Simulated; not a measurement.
Input and output of a self-consistent single point for zinc-blende AlN with the Al atom displaced (R3m, 2 atoms in the cell; AlN's stable phase is wurtzite) (unnamed code).

Method: PBEsol, default PAW files made with PBE (plane waves; the unnamed code).

The change in words: lattice scaled by 0.98; basis.ecutwfc: 420 eV → 210 eV. Reference geometry:
```
AlN
1.0
    0.00000     2.20095     2.20095
    2.20095     0.00000     2.20095
    2.20095     2.20095     0.00000
Al N
1 1
Cartesian
  0.02887   0.02887   0.02887
  1.10048   1.10048   1.10048
```

Reference input (self-consistent single point, DFT, PBEsol, plane waves, default PAW files made with PBE): basis.ecutwfc = 420 eV; kpoints.mp_grid.grid = 10 10 10; hamiltonian.xc = pbesol; hamiltonian.pseudopotentials = {kind: paw} (the program's default PAW files); scf.occupations.method = fermi_dirac; scf.occupations.width = 0.05 eV. This run's input differs from it in these lines:

Unnamed-code input:
```diff
@@ -3,5 +3,5 @@
   lattice:
-    - [0.000000, 2.200950, 2.200950]
-    - [2.200950, 0.000000, 2.200950]
-    - [2.200950, 2.200950, 0.000000]
+    - [0.000000, 2.156931, 2.156931]
+    - [2.156931, 0.000000, 2.156931]
+    - [2.156931, 2.156931, 0.000000]
   atoms:
@@ -10,3 +10,3 @@
 basis:
-  ecutwfc: 420.0
+  ecutwfc: 210.0
 kpoints:
```

Log, with long lists cut:

```
SCF iter   1: F=—  HF=-902.986698 eV  |F-HF|=—  |Δ(HF+E_count)|=         —  Δρ=6.71e-2  dr2=4.90e-1  ethr=1.77e-3  ⟨swp⟩=4.8  Hψ=6620  notcnv=0
all-band conjugate gradients solve this SCF's bands
preconditioner: auto → none
SCF iter   2: F=—  HF=-902.843701 eV  |F-HF|=—  |Δ(HF+E_count)|=   1.43e-1  Δρ=2.69e-2  dr2=6.47e-2  ethr=1.77e-3  ⟨swp⟩=2.8  Hψ=2719  notcnv=0
SCF iter   3: F=—  HF=-902.826093 eV  |F-HF|=—  |Δ(HF+E_count)|=   1.76e-2  Δρ=2.59e-3  dr2=3.85e-4  ethr=8.08e-4  ⟨swp⟩=2.3  Hψ=1792  notcnv=0
SCF iter   4: F=—  HF=-902.826365 eV  |F-HF|=—  |Δ(HF+E_count)|=   2.73e-4  Δρ=9.56e-5  dr2=5.71e-7  ethr=4.81e-6  ⟨swp⟩=1.3  Hψ=993  notcnv=0
SCF iter   5: F=—  HF=-902.826506 eV  |F-HF|=—  |Δ(HF+E_count)|=   1.40e-4  Δρ=3.19e-5  dr2=1.03e-7  ethr=7.14e-9  ⟨swp⟩=2.0  Hψ=1392  notcnv=0
SCF iter   6: F=-902.826506 eV  HF=-902.826506 eV  |F-HF|=3.79e-10  |Δ(HF+E_count)|=   1.67e-8  Δρ=2.63e-6  dr2=7.79e-10  ethr=1.25e-9  ⟨swp⟩=3.8  Hψ=3446  notcnv=0
SCF 1 converged in 6 iterations: F = -902.826506 eV  dr2 = 7.79e-10
Free energy (F): -902.826506 eV
Internal energy: -902.826506 eV  (E = F + TS)
E sigma→0 (E₀):  -902.826506 eV
Fermi energy:    9.076579 eV
--- Forces (eV/Å), atoms counted from 1 ---
  atom   1  Al    -0.48590939    -0.48590939    -0.48590939
  atom   2  N      0.48597073     0.48597073     0.48597073
--- Stress (GPa, compression-positive) ---
       20.992604       3.013843       3.013843
        3.013843      20.992604       3.013843
        3.013843       3.013843      20.992604
  P = ⅓ Tr σ = 20.9926 GPa (209.926 kbar)
  The stress holds the Pulay correction. Without it, at fixed plane waves, as pw.x and ABINIT print it: P = -57.3858 GPa
```

The run converged in 6 iterations. Against the reference run the free energy goes up by 1.53 eV/atom, the pressure goes from -2.90 to 20.99 GPa, the largest force goes from 0.766 to 0.842 eV/Å and the gap on the mesh goes from 3.109 to 3.043 eV.

The starting cell has typed, rounded lattice constants, without a prior relaxation at this level. Its lattice was rescaled by up to half a per cent. One atom was moved a little off its site on purpose. For this run, on top of that: lattice scaled by 0.98. The unnamed code's pressure includes its estimate of the finite-basis (Pulay) stress. Without the estimate this run gives -57.39 GPa. The cutoff lies below the one recommended for these files: most of the rise in energy is basis-set error, not the cost of compression, and the pressure isn't converged either.
